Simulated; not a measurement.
The reference is La2O3 (space group P-3m1, No. 164; a = 3.906 Å, c = 6.040 Å). Axes: x lies along a and z along c of the hexagonal cell.

Calculations: PBEsol (plane waves to 420 eV, PAW, no SOC).

Strains are applied to the cell and any free atomic positions relax; under biaxial strain the out-of-plane vector relaxes too.

One change was made to it. Results:

```json
[
 {"quantity": "pressure (mean of the normal stresses, compression positive)", "base": "0.00 GPa", "after": "3.98 GPa"},
 {"quantity": "volume per atom", "base": "15.96 Å³", "after": "15.68 Å³"},
 {"quantity": "gap character", "base": "indirect, L → K", "after": "indirect, K → M"}
]
```

Question: Which change produced these results?
A) isotropic strain −4.99 %
B) biaxial strain −2.31 %, plane normal [001], relaxed out of plane
C) strain tensor (xx, yy, zz, yz, xz, xy) = (+0.27, −0.12, +0.95, −0.88, +0.68, −0.82) %

Answer: B, biaxial strain −2.31 %, plane normal [001], relaxed out of plane. For comparison, the pressure in the other runs: isotropic strain −4.99 % gives 27.96 GPa; strain tensor (xx, yy, zz, yz, xz, xy) = (+0.27, −0.12, +0.95, −0.88, +0.68, −0.82) % gives -1.04 GPa.

No phonon test of stability was made. k-point labels follow each cell's own Brillouin zone.

The program is an electronic-structure code.
